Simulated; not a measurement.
Bond-angle distributions (per cent of the angles at each element, bins of 10°) of a relaxed model of amorphous Hf32O64 at 8.52 g/cm³. Level of theory: PBE, scalar-relativistic without spin-orbit coupling (plane waves to 420 eV, PAW).

Preparation: random packing, a CHGNet melt and quench, and a DFT relaxation. O atoms were pushed apart under 1.9 Å during the dynamics, to hinder bonds among them. The hot cell started wider than the set density and was brought back towards it in steps. It is the lowest in DFT energy of 4 quenches. It is a model cell: composition and starting density were chosen by hand, and all elements were melted together. No dispersion term was used. Its density started from a set value of 8.50 and ended at 8.52 g/cm³. The quench (nominally 240 K/ps over its main leg) was far faster than any real one, so the model tends to hold more defects than a real film. One small periodic cell is one sample of the glass; other quenches scatter about these values. Volume and shape were free in the relaxation.

Bonds are counted up to Hf-Hf 3.34 Å, Hf-O 2.68 Å, O-O 1.58 Å. Two cations that share two anions don't count as bonded, nor two that share one unless they lie closer than Hf-Hf 3.25 Å.

```tsv
angle (°)	at Hf	at O
50-60	0	0
60-70	3	0
70-80	25	0
80-90	15	2
90-100	15	22
100-110	10	34
110-120	5	10
120-130	4	9
130-140	5	7
140-150	7	9
150-160	6	5
160-170	3	1
170-180	1	0
```

They go with these counts of neighbours within the cut-offs, cation contacts included: Hf mean 6.1, most often 6; O mean 3.0, most often 3.
